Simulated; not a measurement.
## Ge: thickness series

The reference is Ge in the diamond structure (space group Fd-3m, No. 227).

```
Ge
1.0
    0.00000     2.83808     2.83808
    2.83808     0.00000     2.83808
    2.83808     2.83808     0.00000
Ge
2
Cartesian
  2.83808   2.83808   2.83808
  4.25712   4.25712   4.25712
```

Cartesian axes are those of the cell as printed.

Free-standing slabs (2 atom(s) a layer) normal to [110] with 15 Å of vacuum; in-plane cell held at bulk. The atoms were relaxed from their bulk-cut positions without breaking the symmetry, so the two atoms of each surface layer stay at the same height; buckled or reconstructed surfaces were not tried.

Level of theory: PBEsol, PAW, 420 eV (without spin-orbit coupling).

Candidates:
(a) 4 layers
(b) 1 layer
(c) 3 layers
(d) 5 layers

Before the change:

| Item | Value |
|---|---|
| Shortest interatomic distance | 4.645 bohr |

**Question.** Order them by shortest interatomic distance, highest first.

**Answer.** (a) 4 layers (4.613 bohr), (d) 5 layers (4.590 bohr), (c) 3 layers (4.572 bohr), (b) 1 layer (4.458 bohr)

Whether these cells are dynamically stable was not tested.
